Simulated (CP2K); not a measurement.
Band structure of SrTe (P1, 2 atoms in the cell).

```
SrTe
1.0
    4.08792     0.00000     0.00000
    0.00000     4.08792     0.00000
    0.00000     0.00000     4.08792
Sr Te
1 1
Direct
  0.01345   0.99705   0.01281
  0.48656   0.50295   0.48719
```

Computed with PBEsol, GPW, DZVP-MOLOPT-SR-GTH basis, GTH-PBE potentials (GTH_POTENTIALS) (CP2K).

Settings: CUTOFF = 500 Ry; REL_CUTOFF = 50 Ry; SMEAR/METHOD = FERMI_DIRAC; ELECTRONIC_TEMPERATURE = 580.23 K; KPOINTS/SCHEME = MONKHORST-PACK 6 6 6; GAMMA_CENTERED = T; XC_FUNCTIONAL = PBE:PBESOL; Sr/BASIS_SET = DZVP-MOLOPT-SR-GTH; Sr/POTENTIAL = GTH-PBE-q10; Te/BASIS_SET = DZVP-MOLOPT-SR-GTH; Te/POTENTIAL = GTH-PBE-q6; METHOD = GPW; EPS_DEFAULT = 1e-10; EXTRAPOLATION = USE_GUESS.

The starting cell comes from a database of computed structures (which also holds hypothetical and non-ambient phases and stackings), without a prior relaxation at this level. Its atoms were displaced at random from the sites of space group no. 221. Spin-orbit coupling is off. Values carry the incompleteness of an atom-centred basis. The potentials were made for another functional than the one used.

Q: Predict the gap along the standard path and the places of the band edges.

A: The gap along the path is 0.32 eV, direct at M to within 0.01 eV.

Levels in eV from the top of the valence band on the SCF mesh, bands 5 to 9:
```csv
point,5,6,7,8,9
Γ,-11.04,-0.79,-0.75,-0.73,1.15
X,-10.32,-4.42,-0.99,-0.97,2.29
M,-10.11,-3.06,-3.05,0.00,0.32
R,-9.58,-3.37,-3.37,-3.36,3.12
```

Higher empty bands are left out: an atom-centred basis made for the valence describes them poorly.
